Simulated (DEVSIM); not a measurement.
Structure: TaN/Ta2O5/SiO2/p-Si capacitor, at 250 K.

```tsv
layer (left to right)	material	thickness (nm)	Na (cm⁻³)
1	Ta2O5	10.0	-
2	SiO2	0.910	-
3	Si	9400	3.7e15
```

Metal gate on the left, work function 4.4 eV. Fixed charge at the semiconductor interface 0 cm⁻² (in units of +e); interface traps 1.5e11 cm⁻² eV⁻¹, uniform in energy, neutral level at 0.5 of the gap above the valence band.

The device is made up for the run: typed textbook-type constants, with dimensions and the other settings drawn at random. Values at 300 K; Nc and Nv go as T^1.5, mobilities as T to minus their exponent, the gap by Varshni's rule with the affinity fixed.

```
parameter         Ta2O5  SiO2        Si
----------------  -----  ----  --------
gap (eV)            4.4     9     1.124
affinity (eV)       3.3   0.9      4.05
permittivity         24   3.9      11.7
Nc (cm⁻³)             -     -   2.86e19
Nv (cm⁻³)             -     -    3.1e19
Varshni α (eV/K)      -     -  0.000473
Varshni β (K)         -     -       636
```

Simulated with DEVSIM: 1D Poisson equation in equilibrium, Boltzmann statistics, complete ionisation; no quantum confinement or tunnelling. Metal contacts follow the ideal Schottky-Mott rule: no Fermi-level pinning, no interface dipoles.

The gate work function was swept, all else fixed.

```csv
gate work function (eV),threshold voltage (band bending 2φF) (V),flat-band voltage (V)
4.1,-0.11,-0.90
4.25,0.04,-0.75
4.4,0.19,-0.60
4.55,0.34,-0.45
4.7,0.49,-0.30
```

From the first row to the last the threshold voltage (band bending 2φF) goes from -0.11 to 0.49. From the first row to the last the flat-band voltage goes from -0.90 to -0.30.
